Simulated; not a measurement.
## Al2O3: C on a O site, symmetric start

The parent structure is a 20-atom supercell of Al₂O₃ in the corundum structure (space group R-3c, No. 167; a = 4.7589 Å, c = 12.9952 Å (hexagonal axes)) at its relaxed geometry.

Now apply this change: a neutral C on a O site, symmetric start, atoms relaxed at fixed cell.

Computed with r2SCAN (PAW; 500 eV plane waves; no spin-orbit coupling). k-mesh 5×4×5 (Γ-centred); smearing 0.01 eV (Fermi–Dirac).

```tsv
quantity	base	changed	shift
pressure	0.0 GPa	8.2 GPa	+8.2 GPa
gap of the supercell	7.14 eV	0.71 eV	-6.43 eV
energy gained by relaxation	–	0.43 eV	–
largest displacement of a host atom from its site in the perfect cell	–	0.11 Å	–
mean distance from the defect site to its nearest host atoms	1.86 Å	1.90 Å	+0.04 Å
```

The magnetic state is the one reached from the starting moments; the real material's order can differ, and small cells can't hold many antiferromagnetic ones. In so small a cell the defect repeats every few ångströms: this is an ordered compound, not a dilute defect. The defect started on the symmetric site and kept its symmetry, so it may sit on a saddle. The defect cell is spin-polarised and ends with 2.0 μB.
